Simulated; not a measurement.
Start of a relaxation of PtTe2 on PtTe2 on PtTe2 on PtTe2 (PtTe2 octahedral (1T); facing atoms over hollows or bridges):

```xyz
12
Lattice="3.9735 0.0000 0.0000 -1.9867 3.4411 0.0000 0.0000 0.0000 38.4200" Properties=species:S:1:pos:R:3 pbc="T T T"
Te     1.9867     1.1470     9.0000
Pt     0.0000     0.0000    10.3900
Te     0.0000     2.2941    11.7800
Te     1.9867     1.1470    14.8800
Pt     0.0000     2.2941    16.2700
Te     0.0000     0.0000    17.6600
Te     1.9867     1.1470    20.7600
Pt     0.0000     0.0000    22.1500
Te     0.0000     2.2941    23.5400
Te     1.9867     1.1470    26.6400
Pt     0.0000     2.2941    28.0300
Te     0.0000     0.0000    29.4200
```

Level of theory: PBE+D3(BJ) (plane waves to 420 eV, PAW). Spin–orbit coupling is left out. Its k-point mesh 12×12×1, Fermi–Dirac width 0.05 eV. A dipole correction is on.

Held fixed: the whole cell; free forces relaxed under 0.012 eV/Å.

### Question
What does it relax into, and how much energy is released?

### Answer
The energy falls by 0.200 eV, and the end has space group P3m1, which the start had and the run cannot lower; the largest move of an atom within the cell is 0.581 Å (Te10).

```xyz
12
Lattice="3.9735 0.0000 0.0000 -1.9867 3.4411 0.0000 0.0000 0.0000 38.4200" Properties=species:S:1:pos:R:3 pbc="T T T"
Te     1.9867     1.1470     9.5524
Pt     0.0000     0.0000    10.9686
Te     0.0000     2.2941    12.3589
Te     1.9867     1.1470    15.0416
Pt     0.0000     2.2941    16.4547
Te     0.0000     0.0000    17.8555
Te     1.9867     1.1470    20.5506
Pt     0.0000     0.0000    21.9655
Te     0.0000     2.2941    23.3653
Te     1.9867     1.1470    26.0586
Pt     0.0000     2.2941    27.4647
Te     0.0000     0.0000    28.8835
```
